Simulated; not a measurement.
# Convergence series on BeO (P6_3mc, 4 atoms in the cell)

```yaml
crystal:
  lattice:
    - [2.72095, 0.00000, 0.00000]
    - [-1.36048, 2.35642, 0.00000]
    - [0.00000, 0.00000, 4.41934]
  atoms:
    - { symbol: Be, position: [0.33333, 0.66667, 0.00016] }
    - { symbol: Be, position: [0.66667, 0.33333, 0.50016] }
    - { symbol: O, position: [0.33333, 0.66667, 0.37734] }
    - { symbol: O, position: [0.66667, 0.33333, 0.87734] }
```

Level of theory: PBE (plane waves, PAW).

The starting cell comes from a database of computed structures (which also holds hypothetical and non-ambient phases and stackings), without a prior relaxation at this level. Its lattice was rescaled by a random factor within 2.5 % of one. The program's pressure includes its estimate of the finite-basis (Pulay) stress.

Held fixed: kpoints.mp_grid.grid = 7 7 4; hamiltonian.xc = pbe; hamiltonian.pseudopotentials = {kind: paw} (the program's default PAW files); scf.occupations.method = fixed.

ΔF is the free energy per atom less that of the last row (840 eV).

The first pressure column holds the program's estimate of the finite-basis (Pulay) stress, which hides part of the cutoff error; the other is without it.

The series runs over basis.ecutwfc = 170 eV; 210 eV; 250 eV; 295 eV; 335 eV; 380 eV; 420 eV; 485 eV; 545 eV; 630 eV; 735 eV; 840 eV.

Problem. From which setting on does the largest force stay within 0.01 eV/Å of the last one?

Solution. From basis.ecutwfc = 250 eV on; the one before it is off by 0.020 eV/Å. The value it settles on is 0.025 eV/Å at this level of theory and with the other settings as held.

Problem. From which setting on does the energy stay within 10 meV/atom of the last one?

Solution. From basis.ecutwfc = 420 eV on; the one before it is off by 17 meV/atom.

| basis.ecutwfc | ΔF (meV/atom) | pressure (GPa) | largest force (eV/Å) | gap on the mesh (eV) | pressure at a fixed set of plane waves (GPa) | plane waves | iterations |
|---|---|---|---|---|---|---|---|
| 170 eV | 6667.0 | 13.48 | 0.069 | 5.361 | -363.48 | 135 | 7 |
| 210 eV | 2477.7 | 17.59 | 0.006 | 6.652 | -191.49 | 197 | 7 |
| 250 eV | 857.6 | -3.09 | 0.024 | 7.148 | -89.18 | 251 | 7 |
| 295 eV | 253.9 | -5.04 | 0.028 | 7.262 | -35.87 | 313 | 7 |
| 335 eV | 80.1 | -2.63 | 0.025 | 7.335 | -15.41 | 391 | 6 |
| 380 eV | 16.5 | -2.08 | 0.025 | 7.351 | -5.69 | 465 | 6 |
| 420 eV | 3.2 | -2.07 | 0.025 | 7.361 | -2.93 | 549 | 6 |
| 485 eV | 0.59 | -2.09 | 0.025 | 7.361 | -2.10 | 687 | 6 |
| 545 eV | 0.48 | -2.09 | 0.025 | 7.361 | -2.12 | 809 | 6 |
| 630 eV | 0.22 | -2.11 | 0.025 | 7.360 | -2.12 | 1039 | 6 |
| 735 eV | 0.15 | -2.11 | 0.025 | 7.360 | -2.11 | 1279 | 6 |
| 840 eV | 0.00 | -2.11 | 0.025 | 7.360 | -2.13 | 1557 | 6 |

Gaps are taken between levels on the mesh.

Keys are those of the program.
